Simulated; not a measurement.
A structure of GaS on WTe2 (WTe2 trigonal-prismatic (1H), a metastable form; the planes next to the gap being Te below and S above; layers strained to one cell) off equilibrium:

```yaml
crystal:
  lattice:
    - [3.51016, 0.00000, 0.00000]
    - [-1.75508, 3.03989, 0.00000]
    - [0.00000, 0.00000, 29.36000]
  atoms:
    - { symbol: Te, position: [0.66667, 0.33333, 0.30654] }
    - { symbol: W, position: [0.33333, 0.66667, 0.36819] }
    - { symbol: Te, position: [0.66667, 0.33333, 0.42984] }
    - { symbol: S, position: [0.66667, 0.33333, 0.53542] }
    - { symbol: Ga, position: [0.33333, 0.66667, 0.57255] }
    - { symbol: Ga, position: [0.33333, 0.66667, 0.65634] }
    - { symbol: S, position: [0.66667, 0.33333, 0.69346] }
```

Computed with PBE (plane waves to 420 eV, PAW). Spin–orbit coupling is left out. Its k-point mesh 9×9×1, Fermi–Dirac width 0.01 eV. A dipole correction is on.

Q: What forces act on the atoms (eV/Å, in the order given)?

A: 
```tsv
atom	Fx	Fy	Fz
Te1	0.000	0.000	-0.352
W2	0.000	0.000	-0.169
Te3	0.000	0.000	-0.601
S4	0.000	0.000	0.324
Ga5	0.000	0.000	0.694
Ga6	0.000	0.000	-0.379
S7	0.000	0.000	0.484
```
